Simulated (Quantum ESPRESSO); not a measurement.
A relaxation of the atoms of CoGa (P4mm, 2 atoms in the cell) with Quantum ESPRESSO.

Method of the run: PBE, GBRV 1.5 ultrasoft (PBE) pseudopotentials (plane waves; Quantum ESPRESSO).

The input file:

```fortran
&control
 calculation = 'relax'
 outdir = './tmp/'
 pseudo_dir = './'
 forc_conv_thr = 1.9e-03
/
&system
 ibrav = 0
 nat = 2
 ntyp = 2
 ecutwfc = 50
 ecutrho = 400
 occupations = 'smearing'
 smearing = 'gauss'
 degauss = 0.0073499
/
&electrons
 conv_thr = 1e-10
/
&ions
/
ATOMIC_SPECIES
Ga    69.7230  ga_pbe_v1.4.uspp.F.UPF
Co    58.9332  co_pbe_v1.2.uspp.F.UPF
ATOMIC_POSITIONS crystal
Ga    0.5000000000    0.5000000000    0.5519280000
Co    0.0000000000    0.0000000000    0.0000000000
K_POINTS automatic
9 9 9  0 0 0
CELL_PARAMETERS angstrom
   2.8886400000     0.0000000000     0.0000000000
   0.0000000000     2.8886400000     0.0000000000
   0.0000000000     0.0000000000     2.8886400000
```

The program printed (abridged):

```
     Self-consistent Calculation

     iteration #  1     ecut=    50.00 Ry     beta= 0.70

     total energy              =    -705.27039632 Ry
     estimated scf accuracy    <      14.42882593 Ry

     iteration #  2     ecut=    50.00 Ry     beta= 0.70

     total energy              =    -710.21886243 Ry
     estimated scf accuracy    <      28.02626531 Ry

     iteration #  3     ecut=    50.00 Ry     beta= 0.70

     total energy              =    -713.19513347 Ry
     estimated scf accuracy    <       4.28486467 Ry

   [... 7 blocks of this kind left out ...]

     iteration # 11     ecut=    50.00 Ry     beta= 0.70

     total energy              =    -713.86267602 Ry
     estimated scf accuracy    <          9.3E-09 Ry

     iteration # 12     ecut=    50.00 Ry     beta= 0.70
     End of self-consistent calculation

     the Fermi energy is    17.6808 ev

!    total energy              =    -713.86267602 Ry
     estimated scf accuracy    <          6.2E-11 Ry
     smearing contrib. (-TS)   =      -0.00043535 Ry
     internal energy E=F+TS    =    -713.86224067 Ry

     convergence has been achieved in  12 iterations

     Forces acting on atoms (cartesian axes, Ry/au):

     atom    1 type  1   force =     0.00000000    0.00000000   -0.03417449
     atom    2 type  2   force =     0.00000000    0.00000000    0.03417449

     Total force =     0.048330     Total SCF correction =     0.000006

     BFGS Geometry Optimization
     Energy error            =      2.3E-03 Ry
     Gradient error          =      3.4E-02 Ry/Bohr

     number of scf cycles    =   1
     number of bfgs steps    =   0

   [... lines left out ...]
     the Fermi energy is    17.6947 ev
!    total energy              =    -713.86752412 Ry
     Total force =     0.000005     Total SCF correction =     0.000011
     bfgs converged in   5 scf cycles and   4 bfgs steps
   [... lines left out ...]
     (criteria: energy <  1.0E-04 Ry, force <  1.9E-03 Ry/Bohr)

     End of BFGS Geometry Optimization

     Final energy             =    -713.8675241202 Ry

     File ./tmp/pwscf.bfgs deleted, as requested
Begin final coordinates

ATOMIC_POSITIONS (crystal)
Ga               0.5000000000        0.5000000000        0.5259686508
Co               0.0000000000        0.0000000000        0.0259593492
End final coordinates

   JOB DONE.
```

The run converged.  The full log also holds: “SCF correction compared to forces is large: reduce conv_thr to get better values”.

Summary of the result:
```
Quantity                                      Value
------------------------------------  -------------
Free energy E − TS                    -9712.6625 eV
Fermi level (on the code's own zero)       17.69 eV
Relaxation steps                                  4
```

The starting cell has typed, rounded lattice constants, without a prior relaxation at this level. Its lattice was rescaled by up to half a per cent. For this run, on top of that: one atom moved by 0.15 angstrom. Spin polarisation is off. The relaxation keeps the symmetry of its start, so its end need not be a minimum.

Cost on one core of a shared machine: roughly 2 min.
